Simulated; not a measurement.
We consider zinc-blende KCl (model structure), described by PBE-D4 (plane waves, PAW).

Settings: plane-wave cutoff 500 eV, 8×8×8 k mesh, gaussian smearing 0.02 eV, scalar-relativistic PAW data made under PBE.

Cell (relaxed at this level; the run warned that an interatomic distance lies near a switch of the D4 dispersion term, which can move the cell):

```xyz
2
Lattice="0.0000 3.4948 3.4948 3.4948 0.0000 3.4948 3.4948 3.4948 0.0000" Properties=species:S:1:pos:R:3 pbc="T T T"
K      0.0000     0.0000     0.0000
Cl     1.7474     1.7474     1.7474
```

Task: Estimate the band gap that the calculation returns.

Result: 
- band gap = 4.80 eV (on the SCF k mesh)

Note: the cell keeps the symmetry of its start, so it can be a saddle point.

A model structure was made by putting elements into a prototype or built by hand; it is no filed structure, need not be a known phase, and can be a saddle point held by its symmetry.
